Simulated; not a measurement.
In2HgTe4: stress against strain

In2HgTe4 (I-4, 34.406 Å³/atom and stress up to 0.01 GPa in the relaxed cell, c along z) under an equal strain ε in the (001) plane with the normal axis free, as in a coherent film. PBEsol in a plane-wave DFT program (PAW, default set), 420 eV, 8×8×8 Γ-centred mesh, Fermi-Dirac smearing 0.05 eV; ions are relaxed, or left where forces stay under 0.02 eV/Å, within the symmetry of each cell. Stress is positive for a compressed cell.

Here s stands for strain and y for stress xx.

| strain (%) | stress xx (GPa) |
|---|---|
| -3.00 | ? |
| -1.50 | 0.57 |
| -0.75 | 0.27 |
| 0.00 | 0.00 |
| 0.75 | -0.24 |
| 1.50 | -0.47 |

Problem. Using a straight line, estimate the missing y at s = -3.00 from the other rows, showing the fit.

Solution. Means: s 0, y 0.026. About the means, the sum of products is -1.9425 and the sum of squares of s is 5.6250; the slope is their ratio. Least squares gives y = 0.026 - 0.3453·s. Residuals (row less fit): 0.026, -0.015, -0.026, -0.007, 0.022; standard error 0.027 (degrees of freedom: 3). The slope gives the biaxial elastic modulus of this plane = 35 ± 1 GPa (± standard error of the fit, which holds the terms cut off). At the withheld row, y = 0.026 - 0.3453 × (-3.00) = 1.062 GPa. The calculation gives 1.26 GPa, 0.198 GPa above the prediction (11.4 % of the range of y in the table). The row lies outside the fitted rows, so this is an extrapolation. From the scatter of the fitted rows alone, a prediction at this place has a standard error of 0.044 GPa, so the miss is 4.5 times that.

A polynomial of degree 2 through the 7 other runs of the series gives 1.25 there, so most of the miss is curvature that the fit leaves out. The start is a measured cell from the literature; how it stands against other phases or cation orders wasn't checked. Spin-orbit coupling is left out, which can shift these values for the heavy elements here. Rows are the converged runs of the series near zero and its far end; series whose fitted rows scatter by over a few per cent of the range, as at a crossing or softening among them, aren't shown in this form, nor equations of state whose B0' disagrees with the runs' pressures. Most that stay on the fit to the last digits aren't either.
